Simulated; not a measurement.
GaCl3 (within 0.1 Å of C2/m, No. 12; cell taken from a computed entry), treated with PBE0-D3(BJ) (PAW).

The cell is the one relaxed with PBE-D3(BJ): a = 12.0238 Å, b = 6.9031 Å, c = 7.0334 Å, α = 90.00°, β = 125.65°, γ = 90.00°.

### Question
The crystal is built of Ga2Cl6 molecules. Give the computed lattice energy per mole of Ga2Cl6, relative to the relaxed free molecule (positive means bound).

### Answer

- lattice energy: 87 kJ/mol

Static lattice: no zero-point or thermal effects.

The result took very roughly 16 core-minutes.
